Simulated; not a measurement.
**Pb: stress against strain**

Pb (fcc, Fm-3m, 32.006 Å³/atom at rest, cube axes along x, y and z) under a strain ε along a cube axis (axis z), the other axes held. PBE in a plane-wave DFT program (PAW, default set), 420 eV, 23×23×23 Γ-centred mesh, Fermi-Dirac smearing 0.10 eV; ions are relaxed within the symmetry of each cell. Stress is positive for a compressed cell.

Here s stands for strain and y for stress zz.

```
strain (%)  stress zz (GPa)
----------  ---------------
-1.50                  0.74
-1.00                  0.49
-0.50                  0.24
0.00                   0.00
0.50                  -0.23
1.00                  -0.46
1.50                  -0.67
3.00                      ?
```

Q: Using a straight line, estimate the missing y at s = 3.00 from the other rows, showing the fit.

A: Means: s 0, y 0.016. About the means, the sum of products is -3.3000 and the sum of squares of s is 7.0000; the slope is their ratio. Least squares gives y = 0.016 - 0.4714·s. Residuals (row less fit): 0.017, 0.003, -0.012, -0.016, -0.010, -0.005, 0.021; standard error 0.016 (degrees of freedom: 5). The slope gives the elastic constant C11 = 47 ± 0.6 GPa. At the withheld row, y = 0.016 - 0.4714 × 3.0 = -1.398 GPa. The calculation gives -1.29 GPa, 0.108 GPa above the prediction (5.3 % of the range of y in the table). The row lies outside the fitted rows, so this is an extrapolation. From the scatter of the fitted rows alone, a prediction at this place has a standard error of 0.025 GPa, so the miss is 4.3 times that.

One order more, fitted to all 13 runs of the series, follows each within 0.01, so the miss is the next term of a smooth law. In a metal these values are sensitive to mesh and smearing; energies are taken to zero smearing, stresses follow the free energy. Rows are the converged runs of the series near zero and its far end; series whose fitted rows scatter by over a few per cent of the range, as at a crossing or softening among them, aren't shown in this form. Most that stay on the fit to the last digits aren't either.
